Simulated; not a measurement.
The reference is Rh in the fcc (Cu type) structure (space group Fm-3m, No. 225; relaxed with 0.1 eV smearing).

```yaml
crystal:
  lattice:
    - [0.00000, 1.90077, 1.90077]
    - [1.90077, 0.00000, 1.90077]
    - [1.90077, 1.90077, 0.00000]
  atoms:
    - { symbol: Rh, position: [0.00000, 0.00000, 0.00000] }
```

Cartesian axes are those of the cell as printed.

Computed with r2SCAN (plane waves to 500 eV, PAW, no SOC).

Strains are applied to the cell and any free atomic positions relax.

One change was made to it. Results:

The energy grows by 4.4 meV/atom; the pressure (mean of the normal stresses, compression positive) goes from zero to 4.4 GPa; the shortest interatomic distance decreases by 0.020 Å, from 2.688 Å to 2.668 Å.

Name the change that was made.
A. uniaxial strain ε_zz = −1.00 %
B. uniaxial strain ε_zz = −1.50 %
C. uniaxial strain ε_zz = −2.50 %

B, uniaxial strain ε_zz = −1.50 %. For comparison, the energy relative to the base in the other runs: uniaxial strain ε_zz = −2.50 % gives +13 meV/atom; uniaxial strain ε_zz = −1.00 % gives +1.9 meV/atom.

Whether these cells are dynamically stable was not tested. All final runs are without spin polarisation.

The program is an electronic-structure code.
